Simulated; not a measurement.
A junction of CdSe and CdTe (zinc blende or diamond type) with the (001) plane, the lattice of CdTe, an extra in-plane strain of -3 %, plain interfaces has a valence offset of +0.44 eV and a conduction offset of +0.65 eV (CdTe less CdSe; cell of 6/6 layers).

Plane-wave PAW runs of the program at 420 eV without spin–orbit coupling: superlattices relaxed at PBE give the line-up of the potential, and HSE06 the edges of the strained bulks, on coarser meshes and at the points of PBE's edges. Conduction edges are the lowest valleys, and lattices are PBE's, which mostly lie over measured ones. Materials are held in the type named, stable or not, and perovskites are cubic and untilted by symmetry.

The pair is picked from cases where an offset moves by 0.05 eV or more; larger jumps than 0.2 eV per 1 % of strain, or 0.6 eV, are left out as doubtful line-ups.

How do they change on going to an extra in-plane strain of 0 %, all else kept?

The valence offset moves by -0.25 eV to +0.19 eV, and the conduction offset moves by -0.06 eV to +0.59 eV.
